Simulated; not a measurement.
C on the 1x1 (111) surface of fcc Ir, one in a 2x1 cell, energies for each (13.0 Å²). Energies are against an atom of graphite, without zero-point or thermal terms; each row is named by its start.

The numbers are results of PBE (plane waves to 420 eV, PAW), not measurements.

Model: 9-atom slab, 6.6 Å thick at the start under the adsorbate (thin: gaps and levels are the slab's own), 6x12x1 mesh, Fermi-Dirac 0.1 eV, dipole correction, 4 atoms held, the rest relaxed; each run with such symmetry as its start has; spin where the adsorbate may keep a moment, no spin-orbit, no U, no dispersion correction.

A negative adsorption energy means that the adsorbate is more stable on the surface than in its reference. Starts that drift may end in the same place. Heights count from the host atoms within 0.3 Å of the top one.

```tsv
starting site	E_ads (eV)	height (Å)	nearest host atom (Å)	bonded to	Δ work function (eV)	lateral drift (Å)	moment (μB)
top Ir	2.55	1.72	Ir 1.72	Ir	0.89	0.0	0.0
hollow Ir-Ir-Ir over Ir at depth 2.2 Å	1.24	1.12	Ir 1.90	3 Ir	0.34	0.1	–
hollow Ir-Ir-Ir over Ir at depth 4.4 Å	1.32	(withheld)	Ir 1.88	3 Ir	0.34	0.1	–
bridge Ir-Ir (span 2.7 Å)	1.24	1.12	Ir 1.90	3 Ir	0.34	0.9	–
```

Problem. Complete the blank.

Solution. 
- hollow Ir-Ir-Ir over Ir at depth 4.4 Å, height (Å): 1.10
